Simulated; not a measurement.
```
CELL_PARAMETERS angstrom
      7.79034     0.00000     0.00000
      0.00000     3.89517     0.00000
      0.00000     0.00000    33.86207
ATOMIC_POSITIONS crystal
  Te 0.25000 0.00000 0.99487
  P  0.75000 0.00000 0.99573
  Al 0.25000 0.50000 0.04689
  Al 0.75000 0.50000 0.03566
  P  0.98952 0.50000 0.08175
  P  0.51048 0.50000 0.08175
  Al 0.99636 0.00000 0.12246
  Al 0.50364 0.00000 0.12246
  P  0.25000 0.00000 0.16218
  P  0.75000 0.00000 0.16405
  Al 0.25000 0.50000 0.20299
  Al 0.75000 0.50000 0.20449
  P  0.00216 0.50000 0.24439
  P  0.49784 0.50000 0.24439
  Al 0.00211 0.00000 0.28502
  Al 0.49789 0.00000 0.28502
  P  0.25000 0.00000 0.32652
  P  0.75000 0.00000 0.32481
  Al 0.25000 0.50000 0.36730
  Al 0.75000 0.50000 0.36527
  P  0.99609 0.50000 0.40704
  P  0.50391 0.50000 0.40704
  Al 0.97130 0.00000 0.44742
  Al 0.52870 0.00000 0.44742
  Te 0.25000 0.00000 0.49289
  P  0.75000 0.00000 0.49396
  Be 0.25000 0.50000 0.53568
  Be 0.75000 0.50000 0.52545
  Te 0.99210 0.50000 0.57375
  Te 0.50790 0.50000 0.57375
  Be 0.99743 0.00000 0.61639
  Be 0.50257 0.00000 0.61639
  Te 0.25000 0.00000 0.65839
  Te 0.75000 0.00000 0.65972
  Be 0.25000 0.50000 0.70115
  Be 0.75000 0.50000 0.70222
  Te 0.00154 0.50000 0.74434
  Te 0.49846 0.50000 0.74434
  Be 0.00169 0.00000 0.78697
  Be 0.49831 0.00000 0.78697
  Te 0.25000 0.00000 0.83038
  Te 0.75000 0.00000 0.82887
  Be 0.25000 0.50000 0.87330
  Be 0.75000 0.50000 0.87121
  Te 0.99523 0.50000 0.91492
  Te 0.50477 0.50000 0.91492
  Be 0.97074 0.00000 0.95787
  Be 0.52926 0.00000 0.95787
```

Level of theory: PBE (plane waves to 420 eV, PAW). No spin–orbit coupling; with elements this heavy it can move edges by tenths of an eV. Its k-point mesh 3×6×1, Fermi–Dirac width 0.01 eV.

Problem. This cell holds two materials in layers. Name them, and give its gap.

Solution. A (001) superlattice of 6 double layers of AlP and 6 of BeTe (both in the zinc blende type), in-plane lattice that of AlP; at each interface one plane holds the two anions half and half, in a 2x1 pattern; the cell holds Te12P12Al12Be12.
| Property | Value |
|---|---|
| PBE gap of the superlattice over the mesh and listed points off it | 0.87 eV |
